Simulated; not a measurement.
## SiC: point defects

Base system: a 24-atom supercell of SiC in the wurtzite structure (space group P6_3mc, No. 186; a = 3.076 Å, c = 5.048 Å) at its relaxed geometry.

One neutral defect a cell, atoms relaxed at fixed cell.

Computed with DFT with PBEsol, PAW potentials and a 420 eV plane-wave cutoff, spin-orbit coupling left out.

```tsv
case	gap of the supercell	largest displacement of a host atom from its site in the perfect cell	pressure	energy gained by relaxation
perfect supercell	2.12 eV	–	0.0 GPa	–
Si interstitial (started 1.72 Å from the nearest host atom), symmetric start	zero	0.65 Å	13.8 GPa	–
Pb on a Si site, symmetric start	2.20 eV	0.27 Å	11.4 GPa	3.60 eV
W on a C site, symmetric start	0.19 eV	0.50 Å	10.7 GPa	12.57 eV
C on a Si site (antisite), symmetric start	2.09 eV	0.23 Å	-8.7 GPa	1.29 eV
Sn on a Si site, symmetric start	2.23 eV	0.20 Å	8.8 GPa	2.12 eV
```

The cell is small, so the values are those of an ordered compound at a high defect concentration; dilute-limit values will differ. The 4 × 4 × 5 k-mesh of the supercell misses the K point of the wurtzite cell, where the conduction band of this polytype has its minimum, so small differences between the gaps may come from the mesh. It is also coarse for the gapless case. "Symmetric start" means that the host atoms began on their perfect-crystal sites, with no added distortion. The defect cells have no symmetry (P1) that could hold the atoms in place, but other starts may still relax to lower structures. Spin-orbit coupling, missing from the scalar runs, can matter with Pb and W. Starting moments died away, wholly or in part, for Si interstitial (started 1.72 Å from the nearest host atom), Pb on a Si site, W on a C site and C on a Si site (antisite) and more. That is expected for Pb, C and Sn on a Si site, which have as many valence electrons as Si; for the Si interstitial and W on a C site, another magnetic solution may exist.
